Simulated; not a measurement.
Base system: TiB2 (space group P6/mmm, No. 191; a = 3.0324 Å, c = 3.2238 Å; relaxed with 0.1 eV smearing). Axes: x lies along a and z along c of the hexagonal cell.

Computed with PBE, no spin-orbit coupling.

It is then changed as follows: uniaxial strain ε_xx = +1.63 %, all other strain components held at zero; the atoms relax in the strained cell.

Predict the stress tensor and what it implies for the stiffness.

Stress of the strained cell less that of the base (GPa, compression positive):
```
  -10.1     0.0     0.0
    0.0    -1.0     0.0
    0.0     0.0    -1.6
```

Then −Δσ_ii/ε with ε = 0.0163 gives secant stiffness values (nonlinear terms included at this strain): C11 ≈ 621 GPa, C12 ≈ 62 GPa and C13 ≈ 95 GPa.

As a check, the harmonic strain energy −½ V₀ Δσ:ε is 4.4 meV/atom; the computed energy rise is 4.5 meV/atom.

Stability against distortions was not tested. All final runs are without spin polarisation.
